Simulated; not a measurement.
A run: Se with a change (pressure 100 GPa); PBE (plane waves to 420 eV, PAW, spin-orbit coupling left out).

Input:

Input:
```yaml
crystal:
  lattice:
    - [2.9487313673, 0, 0]
    - [-1.4743656836, 2.553676273, 0]
    - [0, 0, 5.518604579]
  atoms:
    - { symbol: Se, position: [0.3333333333, 0, 0.8333333333] }
    - { symbol: Se, position: [0, 0.3333333333, 0.1666666667] }
    - { symbol: Se, position: [0.6666666667, 0.6666666667, 0.5] }
basis: { ecutwfc: 420, ecutrho_ratio: 4, xc_grid: 2, fft_grid_basis: typed }
kpoints: { mp_grid: { grid: [8, 8, 7] } }
hamiltonian:
  xc: pbe
  dispersion: none
  pseudopotentials: { kind: paw }
scf: { occupations: { method: fermi_dirac, width: 0.05 } }
relax: { f_tol: 0.01, max_steps: 60, cell: { stress_tol: 0.02, p_target: 100 } }
output: { forces: true, stress: true }
checkpoint: { write: state.ck, write_every: 1000 }
```

Output (explanatory and most iteration lines left out):

```
Relaxation: its limit of steps is 60 (relax.max_steps)
Pseudopotential: Se, paw, valence charge 16
Crystal: 3 atoms, lattice volume = 41.556 Å³
Basis set: ecut = 420 eV, 799 PW (Γ), exchange–correlation on 40×40×80 points (8 copies of the dense FFT grid, shifted against one another)
Bands: 29, of which v1, the nominal top of the filled ones, is band 24 counted from 1 (23 counted from 0)
Symmetry: 36 space group operations
Space group: R-3m (ITA 166), of the structure as read, at distance tolerance 3.5e-5 Å
k-points: 55 of 448
Functional: x = pbe(κ = 0.804, μ = 0.2195149727645171), c = pbe(β = 0.06672455060314922)
SCF iter   1: F=—  HF=-16402.433997 eV  |F-HF|=—  |Δ(HF+E_count)|=         —  Δρ=3.22e-3  dr2=1.65e-3  ethr=1.77e-3  ⟨swp⟩=5.7  Hψ=6444  notcnv=0
SCF iter   2: F=—  HF=-16402.434252 eV  |F-HF|=—  |Δ(HF+E_count)|=   2.55e-4  Δρ=2.03e-3  dr2=7.35e-4  ethr=3.45e-6  ⟨swp⟩=2.5  Hψ=3027  notcnv=0
SCF 1 converged in 7 iterations: F = -16402.434505 eV  dr2 = 7.65e-9
relax step   1: F+E_penalty+E_count = -16402.43450510 eV  Δ(F+E_penalty+E_count) = +0.000e0 eV  max|allowed force component| = 1.174e-26 eV/Å  Δτ_max = 0.0000 Å  P = +75.007 GPa  Ω = 41.556 Å³  (7 SCF iters, dr2 threshold 1.00e-7 eV, accepted)
[... steps on the carried basis left out ...]
relax step   8: F+E_penalty+E_count = -16400.93953334 eV  Δ(F+E_penalty+E_count) = +5.105e-4 eV  max|allowed force component| = 3.013e-26 eV/Å  Δτ_max = 0.0000 Å  P = +100.010 GPa  Ω = 38.804 Å³  stress off target by 1.07e-2 GPa  SCF on the basis re-selected at this cell (its energy is not comparable with the rows above)  (6 SCF iters)
SCF converged after 6 iterations
Free energy (F): -16400.939533 eV
Internal energy: -16400.928078 eV  (E = F + TS)
E sigma→0 (E₀):  -16400.933806 eV
Entropy (-TS):   -0.011455 eV (-3.818 meV/atom)
Fermi energy:    21.444025 eV
--- Forces (eV/Å), atoms counted from 1 ---
  atom   1  Se    -0.00000000     0.00000000    -0.00000000
  atom   2  Se     0.00000000     0.00000000     0.00000000
  atom   3  Se     0.00000000     0.00000000     0.00000000
--- Stress (GPa, compression-positive) ---
      100.010650       0.000000       0.000000
        0.000000     100.010650      -0.000000
        0.000000      -0.000000     100.008582
  P = ⅓ Tr σ = 100.0100 GPa (1000.100 kbar)
--- Relaxed structure (7 steps of the walk, 7 accepted, 1 SCFs on fresh bases) ---
  cell:  # Å, volume = 38.8038 Å³
    - [2.861985260420082, -2.8018312886313246e-11, -2.0829711057733016e-18]
    - [-1.4309926301857765, 2.4785519407944223, 4.1659422114759585e-18]
    - [-3.898318446219094e-18, 6.752085612934402e-18, 5.470273915418623]
  atoms:
    - { symbol: Se, position: [0.33333333333333326, 2.946618888874028e-28, 0.8333333333333333] }
    - { symbol: Se, position: [5.133547673616705e-30, 0.3333333333333333, 0.16666666666666663] }
    - { symbol: Se, position: [0.6666666666666665, 0.6666666666666666, 0.4999999999999999] }
```

A case with no gap was solved on a k-mesh chosen for an insulator, which is coarse for it. From pressure 100 GPa on, the axis ratios lie over 15 % from the base's, so the cell there is far from its starting form. Load acts through the strain it causes; cell and atoms are relaxed under it. No phonon test of stability was made. No other phases were tried under pressure. Along this pressure series the structure jumps between pressure 30 GPa and pressure 50 GPa; cells beyond that are another form of it. The cell was made from Se (space group P3_121, No. 152; made of chains) by this change: pressure 100 GPa. No dispersion term is included, though the crystal is made of layers, chains or molecules, so its spacings can come out too wide.
